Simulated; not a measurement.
The reference is TiSe₂ in the CdI2 type structure (space group P-3m1, No. 164; a = 3.480 Å, c = 5.872 Å; layered, stacked along the Cartesian z axis; relaxed with 0.1 eV smearing). Axes: x lies along a and z along c of the hexagonal cell.

(Cell as relaxed with PBE-D3(BJ).)

Levels (PAW): PBE-D3(BJ) (420 eV, no spin-orbit coupling); r2SCAN+rVV10 (500 eV, no SOC).

Each level relaxes its own structure.

```csv
base,PBE-D3(BJ),r2SCAN+rVV10
volume per atom,20.53 Å³,21.98 Å³
lattice parameter a,3.480 Å,3.542 Å
band gap,zero,zero
```

The change: biaxial strain +4.15 %, plane normal [001], relaxed out of plane (Cartesian); in-plane vectors clamped, the third vector and the atoms free.

```csv
quantity,PBE-D3(BJ),r2SCAN+rVV10
volume per atom,21.72 Å³,23.14 Å³
mean in-plane stress (compression positive),-4.8 GPa,-5.0 GPa
```

PBE-D3(BJ)'s volume per atom lies 1.42 Å³ below r2SCAN+rVV10's (6.1 %); PBE-D3(BJ)'s in-plane stress lies 0.2 GPa above r2SCAN+rVV10's. Neither level is exact; r2SCAN+rVV10 is the comparison here, not a measurement.

Stability against distortions was not tested. The final runs are not spin-polarised. A zero or small gap of TiSe2 can be the functional's error rather than a property of the material.
